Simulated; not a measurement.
System: YOBr (P4/nmm, No. 129, 6 atoms in the cell; start mp-768906). Method: r²SCAN+SOC (plane waves, PAW).

Run with plane-wave cutoff 560 eV, 10×10×4 k mesh (along the axes of the cell as run), Fermi–Dirac smearing 0.01 eV, PAW data made under PBE.

Cell (relaxed with PBE-D3(BJ)):

```cif
data_Br2O2Y2
_chemical_formula_sum 'Y2 Br2 O2'
_space_group_name_H-M_alt 'P4/nmm :1'
_space_group_IT_number 129
_space_group_name_Hall 'P 4ab 2ab -1ab'
_cell_length_a 3.83210
_cell_length_b 3.83210
_cell_length_c 8.19453
_cell_angle_alpha 90.000
_cell_angle_beta 90.000
_cell_angle_gamma 90.000
loop_
_space_group_symop_operation_xyz
  'x, y, z'
  '-y+1/2, x+1/2, z'
  '-x, -y, z'
  'y+1/2, -x+1/2, z'
  'x+1/2, -y+1/2, -z'
  '-y, -x, -z'
  '-x+1/2, y+1/2, -z'
  'y, x, -z'
  '-x+1/2, -y+1/2, -z'
  'y, -x, -z'
  'x+1/2, y+1/2, -z'
  '-y, x, -z'
  '-x, y, z'
  'y+1/2, x+1/2, z'
  'x, -y, z'
  '-y+1/2, -x+1/2, z'
loop_
_atom_site_label
_atom_site_type_symbol
_atom_site_symmetry_multiplicity
_atom_site_Wyckoff_symbol
_atom_site_fract_x
_atom_site_fract_y
_atom_site_fract_z
_atom_site_occupancy
Y1 Y 2 c 0.00000 0.50000 0.13809 1
Br1 Br 2 c 0.50000 0.00000 0.33748 1
O1 O 2 a 0.00000 0.00000 0.00000 1
```

Question: Estimate the band gap that the calculation returns.

Answer: 
band gap: 4.85 eV (direct)

Note: cell and atoms aren't relaxed at this level (largest force component 0.08 eV/Å, pressure 0.8 GPa).

The result took about 12 core-minutes (a rough figure).

A start named mp-… is a Materials Project structure, which need not be a measured phase.
